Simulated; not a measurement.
The parent structure is ZnPbO3 (space group R3c, No. 161; a = 5.433 Å, c = 14.334 Å (hexagonal axes); a cell from a computed database, its experimental status unchecked).

The values are results of PBEsol (plane waves to 420 eV, PAW, no spin-orbit coupling), not measurements.

One change was made to it. Results:

| quantity | base | after |
|---|---|---|
| band gap | zero | 1.66 eV |
| volume per atom | 12.21 Å³ | 9.55 Å³ |

Question: Which change produced these results?
A. Pb → Au
B. Zn → Be
C. Pb → Ge

Answer: C, Pb → Ge. For comparison, the band gap in the other runs: Zn → Be gives 0.65 eV; Pb → Au gives zero.

Spin-orbit coupling, missing from the scalar runs, can matter with Pb. No phonon test of stability was made. As relaxed here, BePbO3 and ZnAuO3 are hypothetical phases, not in the database extracts checked. For ZnGeO3 in this form, whether it has been made was not checked. No Hubbard U is applied, and correlation can decide whether ZnAuO3, with an odd number of electrons per formula unit, is a metal. All final runs are without spin polarisation. BePbO3 (to R-3c) changed shape or symmetry markedly on relaxing and may have left the parent's structure type. The zero or small gap of ZnPbO3 can change with the level of theory.

The program is a code for electronic structure.
